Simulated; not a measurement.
Structure of amorphous Ta$_{58}$O$_{142}$ (periodic cell):

```xyz
200
Lattice="14.4558 0.0000 0.0000 0.0000 14.4558 0.0000 0.0000 0.0000 14.4558" Properties=species:S:1:pos:R:3 pbc="T T T"
Ta     7.8708    11.1207    13.6746
Ta     2.1815    14.1614     6.3753
Ta    14.2300     7.3722     2.9967
Ta    11.2752     4.2861     6.3333
Ta     5.7681    12.1041     9.1584
Ta     5.1637    12.7428     5.5259
Ta     4.6728     1.9644     6.4518
Ta    11.2466    13.3617     2.4985
Ta     2.1275     4.4436     6.0128
Ta     9.1662     5.5938     9.2206
Ta     5.9409    13.8471    13.9519
Ta     7.4476     1.0355     5.0797
Ta    10.6315     0.7700     5.7695
Ta    11.6082     9.7465     2.9602
Ta     5.0846     6.7710     1.9741
Ta    13.2243     4.4180     9.6473
Ta     0.0584     7.6216    13.5843
Ta    13.1593    13.9635    14.3567
Ta    11.5809     8.4498     9.1657
Ta     8.4235     1.1945     1.5039
Ta     1.5948     2.3195     8.7526
Ta     5.3123     0.0417    10.8784
Ta     6.0536     3.4296     3.0779
Ta    12.1139     5.2552    13.2025
Ta     0.0470    13.9375    10.7164
Ta     3.9214     7.6584     6.1372
Ta     0.2689     4.6829     1.2590
Ta     7.5040     6.8536     6.3103
Ta    11.5210     1.2538    12.8290
Ta     3.2039     2.0675     0.8287
Ta     0.6102     0.1569     2.5302
Ta     9.2221     2.4879    10.3227
Ta     3.6222     6.4442    13.5012
Ta     2.8898     0.0166    13.2554
Ta     4.3171     9.8897     3.5190
Ta     6.6112     2.9222    13.1606
Ta     8.2727    10.2979     5.1673
Ta    14.1887     2.0477     5.3363
Ta    11.5684    11.8928    10.2192
Ta     8.5326     8.3967     1.6461
Ta     0.8375     9.7207     6.6692
Ta     9.0326    13.8389     8.2440
Ta     6.6648     9.2368    11.1961
Ta    11.6828    10.6829     6.4676
Ta    13.0254    13.5902     7.3851
Ta     0.6428     7.6195     9.9040
Ta    11.5921     3.3087     0.9232
Ta     4.8891     9.9385    14.4089
Ta     5.9458     3.4360     9.5572
Ta    13.7395     6.8185     6.5866
Ta    10.0916    13.1859    13.5584
Ta     3.4484     3.0605    12.0448
Ta     9.3252     5.1749     3.2577
Ta     4.2529     6.8546     9.8340
Ta     2.1574    11.0445    10.0142
Ta     8.3905     6.2273    12.8784
Ta     0.7188    10.8945     3.0769
Ta     1.2632    11.3063    13.7962
O      2.3720     6.6211     9.8134
O     10.2700     9.2459     1.6464
O      5.6791     8.1377     9.9867
O      1.0726     3.3658     4.8648
O      4.3626     0.2031     5.6680
O      4.4600     0.3740     0.2808
O      4.5389    13.7664     9.3558
O     10.8436    11.6294     2.9830
O      0.4336     5.5231     3.0203
O      4.8879     9.0747     5.1750
O     12.3280     1.3538     0.2630
O      3.6519     3.2419     5.5292
O     10.2101     4.0068     9.8148
O      8.2875     9.6624     3.4128
O     12.5379    12.2768     5.9222
O      9.6028    14.1018     1.8119
O     13.9868     1.3565     3.5089
O      8.8263     1.0241     9.1299
O     12.6575     7.1164    13.3836
O      5.2359    12.0496     7.2814
O      7.4176    12.9472     8.3005
O      8.4208     5.6862    10.9748
O      0.3670     0.3300     0.6328
O      0.4936     1.9832     7.1664
O     12.8039     3.2186     5.3932
O     12.2443    11.8910     8.3369
O     11.5305    12.9066     0.4372
O      2.7582     3.0514    10.2982
O     13.3120     8.4587     9.9725
O      9.9944     5.1845     7.4472
O      7.7411     6.3703     8.1361
O     13.2192     0.3918    12.2931
O      0.4460     7.1790    11.7646
O      3.0087     1.1974     7.5234
O      6.6622    10.5164     9.6875
O      3.8143     1.1034    11.6842
O      2.3389    12.8768    14.1407
O      8.0899    10.4276    11.9701
O     10.8261     9.6182     7.8793
O      1.8352     3.6612     1.0992
O      1.3322    14.2102    12.1048
O      3.9949    11.2264     9.7607
O     13.2177    14.3084     9.1305
O      5.0039     3.0773     7.9831
O     13.2637    10.6286     2.7193
O      1.1508    12.6482     9.8368
O      0.1137     3.1667     9.7050
O      4.7872    11.7061     4.0286
O      9.9439     2.3254     1.3554
O      2.3733     8.7612     5.9911
O      3.0600     6.0604     5.5316
O     10.6775     2.4025     6.6691
O      9.3175     7.0011     2.8008
O      6.5904    13.8958     4.6659
O     10.7249     1.6516    11.0681
O     11.4876     3.1938    13.3845
O      1.0703    10.9820     1.1916
O      9.7713    11.1849     5.9188
O      4.2836     6.9888    11.8162
O     12.3359     5.8020     5.7873
O     13.3084     3.5427     1.7850
O      2.3170     3.9467     7.7905
O     12.4703     7.9849     2.7317
O      1.4612     0.4906     4.8972
O      0.6356    10.7019     5.0344
O      6.0920     1.5706     9.9728
O      8.7984    14.4377     6.3079
O      7.1770     4.8405    13.3569
O     10.6491     4.6823     1.9920
O      3.9751     7.8789     2.9556
O      7.9895     8.6814     6.1708
O      2.6131    10.4209     3.3398
O      6.3734     0.8600    12.7268
O      1.8417    11.1289    11.8989
O     13.1104    13.7336     2.0389
O      4.7679     2.6599     2.0131
O     12.7908     0.6312     6.1095
O      8.2151     5.8540     4.9682
O      2.2992     1.0812     2.1788
O      7.7533     3.7439     9.1680
O      6.0071     2.6416     4.8277
O     10.9027    14.0321     7.3457
O     13.2380    12.3928    10.9363
O      0.4994    13.5052     7.0726
O      2.3558     2.1038    13.4202
O     11.4030     9.5649     4.8001
O      8.0820     2.7320    11.7774
O      0.5242     8.0015     7.7856
O      9.6106    11.3613    14.2653
O      0.8155     8.8163     2.7487
O      5.3119     5.2021     3.1141
O     13.9612     4.8417    13.9018
O      8.0100    13.0678    13.3217
O      5.4509     9.7405    12.4909
O      7.4924     9.6784     0.4652
O      4.0489     7.6128     7.9761
O      6.5690     1.3570     6.7438
O      7.0974    14.3622     0.9040
O     12.3018     7.3686     7.8182
O      2.0045     7.1695    13.9370
O      3.1710    10.3285    14.1365
O      8.5922     7.2349     0.1049
O      3.0953    12.6205     5.8844
O      6.7547     7.5281     2.1467
O      6.8951    11.4368     5.4384
O     14.1180    12.3924    13.7125
O      6.5118    13.0230    10.7710
O      5.7128     6.6985     6.0008
O      7.7911     4.2371     2.6295
O      4.7503     7.9835     0.1315
O      0.5091     5.4223     6.5615
O     10.2258     5.7232    13.0171
O      7.4889     2.4198     0.2566
O     10.7306    12.6883    11.9138
O     11.2040    14.3135     4.1092
O     12.3612     4.0998     8.0597
O     11.2822    10.0964    10.4332
O      9.2527     1.5726     4.6023
O      4.5090    13.4136    12.4754
O      1.6890     9.1883    10.0950
O      9.9693    12.7562     9.4444
O      7.3296     1.6427     3.0015
O      4.7761     2.8981    13.7892
O      5.1618    10.1115     1.8461
O     10.2848     4.3804     4.6896
O      1.1334     0.7720     9.6820
O      5.9502    11.7907    14.2248
O     10.2890     7.1082     9.6492
O      4.4166     5.5749     0.5710
O      0.2211     9.4374    13.6224
O      0.9269    12.8409     3.1310
O     14.1743     5.9384     9.2673
O     12.4953     4.6385    11.3858
O      5.3440     3.5152    11.4753
O      2.9963     4.8015    12.7265
O      5.1248     5.2545     9.5371
O     14.2174     7.6772     4.9821
O      1.5168    10.7583     8.0219
O      7.5897     7.8091    12.0762
O     14.4249     6.7895     1.0092
O      9.7759     0.6690    13.4952
O     13.3157     9.7224     6.7364
```

Computed with PBE, scalar-relativistic without spin-orbit coupling (plane waves to 420 eV, PAW). The usual formal charges leave 6 electrons over, so the level spacing at the Fermi energy parts defect or band states and needn't be the band gap.

The cell was melted and quenched by ab initio molecular dynamics and then relaxed. The hot cell started wider than the set density and was brought back towards it in steps. It is a model cell: composition and starting density were chosen by hand, and all elements were melted together. No dispersion term was used. Its density started from a set value of 7.25 and ended at 7.02 g/cm³. The simulated quench (nominally 210 K/ps over its main leg) is rapid and tends to freeze in more defects than a deposited or slowly cooled glass has. A cell of this size samples the disorder only roughly. The volume was free in the relaxation, at fixed shape. Stress components on the final sampling reach 0.7 GPa.

Neighbours within Ta-Ta 3.12 Å, Ta-O 2.46 Å, O-O 1.58 Å count as bonded. Two cations that share two anions don't count as bonded, nor two that share one unless they lie closer than Ta-Ta 3.04 Å.

Question: Give the coordination numbers, mean bond lengths and angles.

Answer: 
```yaml
Mean coordination of Ta by anions: 5.34 (3 with 4, 32 with 5, 23 with 6); 4 close contacts or bonds to cations besides
Mean coordination of O: 2.18 (116 with 2, 26 with 3)
Mean Ta-O bond: 1.982 Å (spread 0.112 Å, 310 counted)
Mean Ta-Ta close contact: 2.978 Å (spread 0.012 Å, 2 counted)
Bond angle at Ta: mean 105.2°, spread 27.8°
Bond angle at O: mean 133.8°, spread 23.4°
```

Question: List the pairs of like atoms that count as bonded by the rules above.

Answer: Ta24-Ta47 (2.97 Å), Ta29-Ta51 (2.99 Å).
